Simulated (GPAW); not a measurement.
## Short convergence ladders for CdSe (P6_3mc, 4 atoms in the cell)

```
CELL_PARAMETERS angstrom
      2.14355    -3.71274     0.00000
      2.14355     3.71274     0.00000
      0.00000     0.00000     6.98897
ATOMIC_POSITIONS crystal
  Cd 0.66667 0.33333 0.50000
  Cd 0.33333 0.66667 0.00000
  Se 0.66667 0.33333 0.87600
  Se 0.33333 0.66667 0.37600
```

Base method: PBEsol, GPAW PAW datasets PBEsol (made by gpaw-setup) (plane waves; GPAW).

Base settings: mode = pw; ecut = 600 eV; xc = PBEsol; kpts = 3 3 2; mesh shift (steps) = 0 0 0; occupations.name = fermi-dirac; occupations.width = 0.05 eV; nbands = -8; convergence.density = 1e-05 e/electron; convergence.bands = -6.

The count of work is k-points × plane waves × bands × iterations; it is no time. Core times come from one kind of shared machine, to one figure; runs under 30 s give none.

**The force threshold of a relaxation**

On CdSe (P3m1, 4 atoms in the cell): one atom moved by 0.15 angstrom.

In this ladder: optimizer = BFGS.

The mesh stays at the base's, so the ladder's end is converged at best in this setting alone.

Only quantities that move along the ladder and can be compared are tabulated; the gap is left out on so coarse a mesh.

| fmax | free energy less the last step's (meV/atom) | largest force left (eV/Å) | relaxation steps | core time / last (rough) |
|---|---|---|---|---|
| 0.2 eV/Å | 0.98 | 0.1271 | 3 | 0.5 |
| 0.1 eV/Å | 0.15 | 0.0903 | 6 | 0.5 |
| 0.05 eV/Å | 0.02 | 0.0282 | 7 | 0.6 |
| 0.03 eV/Å | 0.02 | 0.0282 | 7 | 0.5 |
| 0.02 eV/Å | 0.00 | 0.0141 | 8 | 0.7 |
| 0.01 eV/Å | 0.00 | 0.0095 | 9 | 0.6 |
| 0.005 eV/Å | 0.00 | 0.0026 | 12 | 0.7 |
| 0.002 eV/Å | 0.00 | 0.0011 | 14 | 0.8 |
| 0.001 eV/Å | 0.00 | 0.0007 | 19 | 1 |

Coarsest fmax that holds the free energy within 0.05 meV/atom of the last step, with all finer ones: 0.05 eV/Å; the step before is off by 0.15 meV/atom.

Coarsest fmax that holds the largest force left within 0.01 eV/Å of the last step, with all finer ones: 0.01 eV/Å; the step before is off by 0.013 eV/Å.

**The size of the supercell around a displaced atom**

On CdSe (P6_3mc, 8 atoms in the cell), and larger cells.

Steps: 2 x 1 x 1 supercell, one Se atom moved by 0.02 angstrom along z; 2 x 2 x 1 supercell, one Se atom moved by 0.02 angstrom along z; 2 x 2 x 2 supercell, likewise. The meshes are 2 3 2, 2 2 2 and 2 2 1: halves of 3 are rounded up to 2, so the sampling also gets denser from the first step to the second, and their small difference is not one of size alone.

Only quantities that move along the ladder and can be compared are tabulated.

```csv
atoms,largest change of a force by the displacement (eV/Å),count of work / last,core time / last (rough)
8,0.1381,0.34,0.2
16,0.1384,0.61,0.4
32,0.1420,1.0,1
```

Smallest size that holds the largest change of a force by the displacement within 0.002 eV/Å: not settled: the last two steps still differ by 0.0036 eV/Å, over half the tolerance, so the ladder does not show it.

On the base run: the starting cell has typed, rounded lattice constants, without a prior relaxation at this level. Its lattice was rescaled by up to half a per cent.
